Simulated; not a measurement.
Adsorption energy and surface dipole of Cl on the 1x1 (01-12) surface of corundum (cut with top plane 2 O), one in a 1x1 cell, started at the site 'hollow Al', worked from the runs' numbers; total energies count from the potentials' own zero.

Host crystal: corundum, with a band gap (PBE, scalar-relativistic without spin-orbit coupling).

These are PBE (plane waves to 420 eV, PAW) values and carry that method's errors.

Model: 31-atom slab, 9.1 Å thick at the start under the adsorbate (thin: gaps and levels are the slab's own), 4x4x1 mesh, Fermi-Dirac 0.01 eV, dipole correction, 14 atoms held, the rest relaxed; no symmetry held; spin-polarised, ending with about 1.0 μB a cell; orders that need a larger cell were not tried, no spin-orbit, no U, no dispersion correction. At the end it is bonded to Al. In PBE it is, or lies within 0.03 eV of, the lowest of the starts that converged.

| quantity | value |
|---|---|
| slab with the adsorbate | -17783.158 eV |
| clean slab, same cell and mesh | -16703.774 eV |
| reference, ½ Cl2(g) | -1079.444 eV |
| area of the cell | 24.92 Å² |
| change of the step from the bottom to the top vacuum level | 1.157 eV |

### Question
What is the adsorption energy against this reference?

### Answer
E(slab + adsorbate) − E(slab) − E(reference) = 0.06 eV, so in this state the adsorbate is less stable than in the reference, at a coverage of 4.01 a nm².

### Question
What dipole does adsorption add to the slab along the outward normal (Helmholtz relation, ε₀ = 0.005526 e/(V·Å))?

### Answer
p = −ε₀·A·ΔV = -0.159 e·Å = -0.77 D; its negative end points to the vacuum, which raises the vacuum level.
